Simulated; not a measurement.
Start from HgSe in the zinc blende structure (space group F-43m, No. 216; a = 6.260 Å). Axes: x, y, z lie along the cube axes.

Computed with Kohn–Sham DFT with the PBE functional, run with PAW and 420 eV plane waves, without spin-orbit coupling.

Strains are applied to the cell and any free atomic positions relax.

One change was made to it. Results:

```csv
quantity,base,after
energy relative to the base (free energy F),0 meV/atom,+1.7 meV/atom
"pressure (mean of the normal stresses, compression positive)",0.0 GPa,0.0 GPa
shortest interatomic distance,2.711 Å,2.708 Å
```

### Question
Name the change that was made.
A. tensor shear ε_xy = +2.00 %
B. tensor shear ε_xy = +0.57 %
C. tensor shear ε_xy = +1.43 %

### Answer
C, tensor shear ε_xy = +1.43 %. For comparison, the energy relative to the base in the other runs: tensor shear ε_xy = +2.00 % gives +3.3 meV/atom; tensor shear ε_xy = +0.57 % gives +0.3 meV/atom.

Stability against distortions was not tested. The final runs are not spin-polarised.
